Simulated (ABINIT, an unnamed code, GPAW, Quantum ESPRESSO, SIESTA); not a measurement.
## Sc₃Al (P6_3/mmc, 8 atoms in the cell) computed with different codes at matched settings

Self-consistent single point.

```yaml
crystal:
  lattice:
    - [6.24132, 0.00000, 0.00000]
    - [-3.12066, 5.40514, 0.00000]
    - [0.00000, 0.00000, 5.02281]
  atoms:
    - { symbol: Sc, position: [0.82880, 0.17120, 0.75000], spin: 1.0 }
    - { symbol: Sc, position: [0.17120, 0.82880, 0.25000], spin: 1.0 }
    - { symbol: Sc, position: [0.65760, 0.82880, 0.25000], spin: 1.0 }
    - { symbol: Sc, position: [0.34240, 0.17120, 0.75000], spin: 1.0 }
    - { symbol: Sc, position: [0.82880, 0.65760, 0.75000], spin: 1.0 }
    - { symbol: Sc, position: [0.17120, 0.34240, 0.25000], spin: 1.0 }
    - { symbol: Al, position: [0.66667, 0.33333, 0.25000] }
    - { symbol: Al, position: [0.33333, 0.66667, 0.75000] }
```
(The spins are starting values, not results.)

All programs got the same cell, k-point mesh and kind of occupations, and the same starting moments (in the unnamed code's words: kpoints.mp_grid.grid = 3 3 3; magnetization.spin_polarized = true; scf.occupations.method = gaussian; scf.occupations.width = 0.2 eV); potentials, basis and cutoffs are each program's usual ones.

```json
[
 {"code": "SIESTA", "model": "GGA PBEsol, numerical atomic orbitals DZP, PseudoDojo PBEsol standard norm-conserving potentials (rewritten from UPF to PSML)", "pressure (GPa)": "-1.29", "largest force (eV/Å)": "0.032", "k-points": "14", "cutoff": "grid 300 Ry"},
 {"code": "Quantum ESPRESSO", "model": "PBEsol, PseudoDojo standard norm-conserving (PBESOL) pseudopotentials", "pressure (GPa)": "-0.69", "largest force (eV/Å)": "0.008", "k-points": "6", "cutoff": "80 Ry"},
 {"code": "GPAW", "model": "PBEsol, GPAW PAW datasets PBEsol (made by gpaw-setup)", "pressure (GPa)": "-0.62", "largest force (eV/Å)": "0.016", "k-points": "6", "cutoff": "800 eV"},
 {"code": "unnamed code", "model": "PBEsol, PAW files made with PBE", "pressure (GPa)": "-0.67", "largest force (eV/Å)": "0.010", "k-points": "6", "cutoff": "420 eV"},
 {"code": "ABINIT", "model": "PBEsol, PAW (JTH v2.0 PBE PAW, files made for PBE)", "pressure (GPa)": "-0.62", "largest force (eV/Å)": "0.012", "k-points": "6", "cutoff": "60 Ry"}
]
```

The spread over the programs that give each value: pressure within 0.67 GPa; largest force within 0.024 eV/Å.

The starting cell comes from a database of computed structures (which also holds hypothetical and non-ambient phases and stackings), without a prior relaxation at this level. Its lattice was rescaled by a random factor within 2.5 % of one. On the unnamed code's run: The starting moments vanished: the run ended non-magnetic. The program warned that a starting moment was not kept. Without a gap this mesh is coarse (it stands for a supercell whose shortest vector is 15 Å).

Question: Why do the programs differ, and what cannot be compared?

Answer: Differences of this kind can come from the potentials, where these differ, and from what each basis and cutoff leave unconverged. The zero of total energies and Fermi levels follows the potentials and each program's conventions, so they are not compared here. SIESTA uses small atom-centred bases, whose incompleteness enters pressures, forces and empty levels differently from a plane-wave cutoff. The unnamed code's pressure is given at a fixed set of plane waves, as the other plane-wave codes print theirs. The programs reduce the same mesh by symmetry to different extents, which changes the work and not the result.

The shared mesh is coarse (it stands for a supercell whose shortest vector is 15 Å), so the values are not converged in it.

Left out of this page: Elk (unsound by tests on forces, stress, charge or solver warnings); FLEUR (not drawn, or without a comparable value).

The unnamed code is a program for electronic structure.

Keys are those of the unnamed code.
